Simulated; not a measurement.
## (Ru,Mo): Mo$_{7}$Ru

A 16-atom cell of (Ru,Mo) started in the hexagonal close-packed structure but relaxed to a distorted body-centred cubic one, to which the values below belong, site fractions Ru 0.125, Mo 0.875, short-range order -0.05 in the first shell of the hexagonal close-packed start, not of the relaxed cell (0 is random, a negative value favours unlike neighbours), space group C2/m at the end, an ordered arrangement that its symmetry holds.

All values below come from PBE (plane waves to 420 eV, PAW). Spin–orbit coupling is left out; the runs are not spin-polarised. Its k-point mesh 6×6×6, Fermi–Dirac width 0.05 eV. The bond lengths cover the first two neighbour shells of the body-centred cubic structure together.

- volume per atom = 15.58 Å³
- Mo–Mo bonds = 2.904 Å on average, from 2.651 to 3.232 (85)
- Mo–Ru bonds = 2.914 Å on average, from 2.672 to 3.207 (26)
- Ru–Ru bonds = 2.910 Å on average, from 2.910 to 2.910 (1)
- check of the structure type = not passed: over a tenth of the atoms count other neighbours than the ideal type within 1.2 times their shortest bond (scaled by covalent radii), so no mixing enthalpy is given

```
CELL_PARAMETERS angstrom
      0.00161    -4.45760    -4.45238
     -0.00161     4.45760    -4.45238
      6.27921    -0.01196     4.45238
ATOMIC_POSITIONS crystal
  Mo 0.61985 0.37406 0.24746
  Mo 0.24803 0.49581 0.99919
  Mo 0.75337 0.00116 0.99919
  Mo 0.37697 0.12919 0.75082
  Mo 0.50160 0.74740 0.50255
  Mo 0.00515 0.25095 0.50255
  Mo 0.12340 0.87760 0.24746
  Mo 0.87164 0.62385 0.75082
  Mo 0.50200 0.25474 0.50674
  Mo 0.12301 0.37026 0.24327
  Ru 0.61257 0.88117 0.24374
  Mo 0.24546 0.99662 0.99207
  Mo 0.37953 0.62840 0.75793
  Mo 0.86604 0.12160 0.73764
  Ru 0.01241 0.74381 0.50622
  Mo 0.75897 0.50339 0.01236
```
